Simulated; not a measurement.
Starting structure for Cl on the 1x1 (110) surface of 3C silicon carbide (cut with top plane C + Si), one in a 2x2 cell, started at the site 'hollow Si'.

Host crystal: 3C silicon carbide, with a band gap (PBE, scalar-relativistic without spin-orbit coupling).

```xyz
49
Lattice="6.1943 0.0000 0.0000 0.0000 8.7600 0.0000 0.0000 0.0000 27.0000" Properties=species:S:1:pos:R:3 pbc="T T T"
C      0.0000     3.2273     9.6400
C      0.0000     7.6073     9.6400
C      3.0971     3.2273     9.6400
C      3.0971     7.6073     9.6400
Si     1.5486     2.3762     9.8826
Si     1.5486     6.7562     9.8826
Si     4.6457     2.3762     9.8826
Si     4.6457     6.7562     9.8826
C      1.5486     1.0384    11.1621
C      1.5486     5.4184    11.1621
C      4.6457     1.0384    11.1621
C      4.6457     5.4184    11.1621
Si     0.0000    -0.0299    11.1216
Si     0.0000     4.3501    11.1216
Si     3.0971    -0.0299    11.1216
Si     3.0971     4.3501    11.1216
C      0.0000     3.2647    12.7216
C      0.0000     7.6447    12.7216
C      3.0971     3.2647    12.7216
C      3.0971     7.6447    12.7216
Si     1.5486     2.1693    12.7410
Si     1.5486     6.5493    12.7410
Si     4.6457     2.1693    12.7410
Si     4.6457     6.5493    12.7410
C      1.5486     1.0745    14.2783
C      1.5486     5.4545    14.2783
C      4.6457     1.0745    14.2783
C      4.6457     5.4545    14.2783
Si     0.0000    -0.0209    14.2591
Si     0.0000     4.3591    14.2591
Si     3.0971    -0.0209    14.2591
Si     3.0971     4.3591    14.2591
C      0.0000     3.2281    15.8378
C      0.0000     7.6081    15.8378
C      3.0971     3.2281    15.8378
C      3.0971     7.6081    15.8378
Si     1.5486     2.1597    15.8784
Si     1.5486     6.5397    15.8784
Si     4.6457     2.1597    15.8784
Si     4.6457     6.5397    15.8784
C      1.5486     1.0368    17.3600
C      1.5486     5.4168    17.3600
C      4.6457     1.0368    17.3600
C      4.6457     5.4168    17.3600
Si     0.0000     0.1858    17.1174
Si     0.0000     4.5658    17.1174
Si     3.0971     0.1858    17.1174
Si     3.0971     4.5658    17.1174
Cl     0.0000     1.0368    19.1200
```

These are PBE (plane waves to 420 eV, PAW) values and carry that method's errors.

Model: 49-atom slab, 7.7 Å thick at the start under the adsorbate (thin: gaps and levels are the slab's own), 3x3x1 mesh, Fermi-Dirac 0.01 eV, dipole correction, 24 atoms held, the rest relaxed; held to the start's symmetry, so lower structures may exist; spin-polarised, no spin-orbit, no U, no dispersion correction. Held atoms (counted from 1): 1, 2, 3, 4, 5, 6, 7, 8, 9, 10, 11, 12, 13, 14, 15, 16, 17, 18, 19, 20, 21, 22, 23, 24.

Problem. Which atoms move most when this structure relaxes, how far, and what energy is gained?

Solution. the energy falls by 2.64 eV. The run ends with a moment of 1.0 μB a cell. At the end it is bonded to Si. In PBE it is, or lies within 0.03 eV of, the lowest of the starts that converged. Moves over a fifth of the largest (Å, atoms counted from 1):

```csv
atom,Δx,Δy,Δz
Cl49,0.00,-1.93,0.16
```

Path of the relaxation:

```tsv
step	E − E_final (eV)
1	2.640
3	1.385
5	0.876
7	0.475
9	0.191
11	0.024
14	0.001
16	0.000
```
